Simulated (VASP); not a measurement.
## AgI: transverse stress against strain

AgI (wurtzite, P6_3mc, 36.129 Å³/atom and stress up to 0.20 GPa in the relaxed cell, c along z) under a strain ε along c (axis z), the other axes held. PBE in VASP (plane waves, PAW), 480 eV, 12×12×4 Γ-centred mesh, Gaussian smearing 0.05 eV; ions are relaxed, or left where forces stay under 0.02 eV/Å, within the symmetry of each cell. Against the start cell, which lies near the measured one, the relaxed cell differs by 5.5 % in volume and 1.7 % in c; the values below rest on it. Stress is positive for a compressed cell.

Here s stands for strain and y for stress xx.

| strain (%) | stress xx (GPa) |
|---|---|
| -1.50 | 0.49 |
| -1.00 | 0.38 |
| -0.50 | 0.27 |
| 0.00 | 0.14 |
| 1.00 | -0.04 |
| 1.50 | -0.13 |
| 3.00 | ? |

Fit y of the 6 rows that show it with a straight line. Means: s -0.083333, y 0.185. About the means, the sum of products is -1.3925 and the sum of squares of s is 6.7083; the slope is their ratio. Least squares gives y = 0.168 - 0.2076·s. Residuals (row less fit): 0.011, 0.004, -0.002, -0.028, 0.000, 0.013; standard error 0.017 (degrees of freedom: 4). Most of this scatter comes from the row at zero strain, whose ions were left in place while those of the strained rows were relaxed further; it lies below their trend and enlarges the standard errors quoted. The slope gives the elastic constant C13 = 20.8 ± 0.6 GPa (± standard error of the fit, which holds the terms cut off).

### Question
Estimate the missing y (s = 3.00); what did the run itself give?

### Answer
y = 0.168 - 0.2076 × 3.0 = -0.455 GPa. The calculation gives -0.39 GPa, 0.065 GPa above the prediction (7.4 % of the range of y in the table). The row lies outside the fitted rows, so this is an extrapolation. From the scatter of the fitted rows alone, a prediction at this place has a standard error of 0.027 GPa, so the miss is 2.4 times that.

A polynomial of degree 2 through the 11 other runs of the series gives -0.39 there, so most of the miss is curvature that the fit leaves out. Spin-orbit coupling is left out, which can shift these values for the heavy elements here. Rows are the converged runs of the series near zero and its far end; series whose fitted rows scatter by over a few per cent of the range, as at a crossing or softening among them, aren't shown in this form. Most that stay on the fit to the last digits aren't either.
